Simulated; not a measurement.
The reference is SnF₄ (space group I4/mmm, No. 139; a = 4.105 Å, c = 8.177 Å; layered, stacked along the c axis).

Levels (PAW): PBEsol (420 eV, scalar-relativistic without spin-orbit coupling); r2SCAN (500 eV, scalar-relativistic without spin-orbit coupling); HSE06 (420 eV, without spin-orbit coupling).

At the geometry relaxed with PBEsol, these levels gave the following band gaps, in shuffled order: (a) 3.29 eV, (b) 5.57 eV, (c) 4.13 eV.

Question: Match each gap to its level.

Answer: (a) PBEsol; (b) HSE06; (c) r2SCAN.

Single points use the geometry relaxed with PBEsol. The hybrid gap comes from the SCF mesh plus the semilocal run's edge points and a few special points and is an upper bound. No phonon test of stability was made. No dispersion term is included in the PBEsol runs.
